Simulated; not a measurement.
Level of theory: PBE (plane waves to 420 eV, PAW).

Host crystal: monoclinic ZrO2, with a band gap (PBE, scalar-relativistic without spin-orbit coupling).

Electrostatic potential energy of an electron, averaged over planes parallel to the surface, in eV from the highest filled level, for NH2 on the 1x1 (100) surface of monoclinic ZrO2 (cut with top plane 2 O), one in a 1x1 cell, started at the site 'bridge O-O (span 5.4 Å)':

(z (Å), V (eV)): (5.51, 7.25); (5.80, 7.25); (6.09, 7.25); (6.38, 7.25); (6.67, 7.25); (6.96, 7.25); (7.25, 7.25); (7.54, 7.24); (7.83, 7.23); (8.12, 7.20); (8.41, 7.12); (8.70, 6.91); (8.99, 6.34); (9.28, 4.13); (9.57, 0.87); (9.86, -1.65); (10.15, -3.55); (10.44, -5.86); (10.73, -8.43); (11.02, -9.16); (11.31, -8.41); (11.60, -6.04); (11.89, -5.27); (12.18, -5.41); (12.47, -7.23); (12.76, -9.17); (13.05, -9.16); (13.34, -7.57); (13.63, -4.88); (13.92, -2.67); (14.21, -1.47); (14.50, -1.50); (14.79, -1.48); (15.08, -2.68); (15.37, -4.88); (15.66, -7.56); (15.95, -9.08); (16.24, -8.83); (16.53, -6.99); (16.82, -5.53); (17.11, -5.46); (17.40, -5.86); (17.69, -7.82); (17.98, -8.76); (18.27, -8.51); (18.56, -6.03); (18.85, -3.67); (19.14, -2.06); (19.43, -0.73); (19.72, 0.41); (20.01, 1.92); (20.30, 3.58); (20.59, 5.01); (20.88, 5.01); (21.17, 5.14); (21.46, 5.56); (21.75, 5.66); (22.04, 5.70); (22.33, 5.71); (22.62, 5.72); (22.91, 5.72); (23.20, 5.72); (23.49, 5.72); (23.78, 5.72); (24.07, 5.72); (24.36, 5.72); (24.65, 5.72); (24.94, 5.72); (25.23, 5.72)

Slab: 27 atoms, 9.4 Å thick at the start under the adsorbate (thin: gaps and levels are the slab's own); k 4x4x1, smearing 0.01 eV, dipole-corrected; 12 atoms held, the rest relaxed; no symmetry held; spin-polarised, ending with about 1.0 μB a cell; orders that need a larger cell were not tried, no spin-orbit, no U, no dispersion correction. At the end it is bonded to Zr. In PBE it is, or lies within 0.03 eV of, the lowest of the starts that converged.

### Question
The surface cell has an area of 28.19 Å². What dipole along the normal does the step between the two vacuum levels imply?

### Answer
the top vacuum level lies 1.53 eV below the bottom one; p = −ε₀ A ΔV (ε₀ = 0.005526 e/(V·Å)) gives 0.24 e·Å a cell.
